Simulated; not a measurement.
Structures of equal composition on the (000-1) surface of wurtzite AlN (N plane on top): 2x2 Al adatom at H3; 2x2 Al adatom at T1; 2x2 Al adatom at T4. The slabs share one bottom face, and each structure is named by its start. These are constructed structures in small cells; real faces may alloy, dewet or reconstruct in larger ones, and not all known structures of the face are among them. Slabs of about 13 Å, Fermi-Dirac smearing of 0.025 eV. Bottom of the slabs: H caps. Relaxed from the named starts with such symmetry as they have, on meshes of like density; energies extrapolated to zero smearing; no spin polarisation, no spin-orbit coupling, no U.

The numbers are results of r2SCAN, at the PBE geometry (plane waves to 500 eV, PAW), not measurements.

Rank these by energy per 1x1 cell (lowest first), as r2SCAN, at the PBE geometry gives it.

2x2 Al adatom at H3 (0.000 eV, gap 0.54 eV on the mesh), 2x2 Al adatom at T4 (0.485 eV, a narrow gap of 0.10 eV by band count), 2x2 Al adatom at T1 (0.912 eV, a narrow gap of 0.05 eV by band count)
